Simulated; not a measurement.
Model: C(100) 2x1 dimer surface, 2 rows of 3 dimers, 6 layers, bottom layer H-capped and fixed; cell 10.1 x 7.5 Å; about 4 Å thick over the host's atoms, 24 atoms held. Computed with PBE-D3(BJ) (plane waves to 420 eV, PAW). k mesh 1 x 2 x 1. Some slab states were started with spin and the others were run without it. A thicker slab, a larger cell or a denser mesh can move such energies by a tenth of an eV or more. Energies are static: no zero-point or thermal part. Each state was relaxed from one prepared geometry.

One Si2H6 a cell is brought to C(100)-2x1. Relaxed result near the molecule:

```
atom     x (Å)  y (Å)   z (Å)
------  ------  -----  ------
C(14)   11.254  3.144   6.278
C(16)   10.773  4.401   5.583
C(28)   11.255  5.658   6.277
C(56)    6.221  3.144   6.276
C(57)    7.610  3.144   6.277
C(59)    8.090  4.401   5.581
C(71)    7.609  5.658   6.276
Si(a0)   7.037  4.482  10.110
Si(a1)   9.170  4.077   9.216
H(a2)    5.955  4.111   9.150
H(a3)    6.864  3.682  11.362
H(a4)    6.909  5.933  10.450
H(a5)   10.195  4.141  10.306
H(a6)    9.256  2.730   8.568
H(a7)    9.531  5.112   8.194
```

What is the adsorption energy against the free Si2H6 and the slab before, and how much of it is dispersion?

-0.34 eV (negative: bound); the D3 term gives -0.37 eV of it. Its closest contacts to the rest of the cell: H(a7)...C(28) 2.64 Å, H(a7)...C(71) 2.77 Å, H(a6)...C(57) 2.85 Å.
